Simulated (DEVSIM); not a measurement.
Simulated with DEVSIM: 1D drift-diffusion, Boltzmann statistics, complete ionisation; no tunnelling, impact ionisation, image-force lowering or self-heating.

Device: abrupt GaP p-n junction, at 250 K.

| layer (left to right) | material | thickness (μm) | Nd (cm⁻³) | Na (cm⁻³) | τn (s) | τp (s) |
|---|---|---|---|---|---|---|
| 1 | GaP | 0.740 | - | 2e16 | 1.1e-7 | 1.1e-7 |
| 2 | GaP | 21.0 | 1.6e17 | - | 1.1e-7 | 1.1e-7 |

Left contact: ohmic. Right contact: ohmic. Voltage is applied to the left contact. Recombination: SRH at mid-gap, radiative, Auger. Mobility is constant in doping. Where it depends on doping, it is μmin + (μ − μmin)/(1 + (N/Nref)^α).

The device is made up for the run: typed textbook-type constants, with dimensions and the other settings drawn at random. Values at 300 K; Nc and Nv go as T^1.5, mobilities as T to minus their exponent, the gap by Varshni's rule with the affinity fixed. The table also holds parameters that only a changed run uses.

```csv
parameter,GaP
gap (eV),2.26
affinity (eV),3.8
permittivity,11.1
Nc (cm⁻³),1.8e19
Nv (cm⁻³),1.9e19
μn (cm²/Vs),250
μp (cm²/Vs),150
"μn,min",10
"μp,min",10
"Nref,n",4.4e18
"Nref,p",1e18
αn,0.8
αp,0.85
T exponent of μn,1.6
T exponent of μp,1.98
B (cm³/s),1e-13
Cn (cm⁶/s),1e-30
Cp (cm⁶/s),1e-30
Varshni α (eV/K),0.00058
Varshni β (K),372
```

One input was changed, with this effect: potential step across the device at zero bias 2.042 → 2.016 V; dark forward voltage at 100 A/cm² 1.999 → 1.980 V; dark forward voltage at 1 A/cm² 1.871 → 1.843 V; largest field in the device at zero bias 110000 → 61000 V/cm.

Problem. Which change was it?
(A) temperature 250 → 400 K
(B) thickness of layer 1 0.74 → 3.7 μm
(C) Auger recombination switched off
(D) doping Na of layer 1 2e+16 → 6e+15 cm^-3
(E) doping-dependent mobility in place of the constant one
(F) thickness of layer 2 21 → 63 μm
(G) minority lifetime in layer 2 1.1e-07 → 1.1e-08 s

Solution. D, doping Na of layer 1 2e+16 → 6e+15 cm^-3
